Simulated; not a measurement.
BaS (Fm-3m): electron mass 0.434 mₑ, hole mass 0.909 mₑ, dielectric constants ε∞ = 5.13 and ε₀ = 14.4, effective LO phonon energy 31 meV (band masses from PBEsol with spin-orbit coupling, rigid bands, cell and atoms relaxed with PBEsol; dielectric constants and zone-centre modes from LDA on its own relaxed cell).

### Question
Estimate a shallow donor's binding energy, its radius and the Mott density in the hydrogenic model.

### Answer
E_d = 13.606 eV × m/ε₀² = 28.5 meV and a = 0.0529 nm × ε₀/m = 1.76 nm; n^(1/3) a = 0.26 gives 3.2e18 cm⁻³. The orbit spans many cells, as effective-mass theory needs, but the binding energy is close to the phonon energy, so the lattice screens only in part and ε₀ gives a rough lower estimate of the binding.

### Question
Bracket the exciton binding energy.

### Answer
The reduced mass is 0.294 mₑ, which gives 19.3 meV with ε₀ and 152 meV with ε∞. The phonon energy lies between the two, so neither limit holds, and the model's value lies between them.

Isotropic masses (harmonic means over directions) and a parabolic band; the masses carry the functional's gap error.

Formula and space group known from diffraction (Crystallography Open Database), not checked to be the room-temperature form: BaS (Fm-3m).
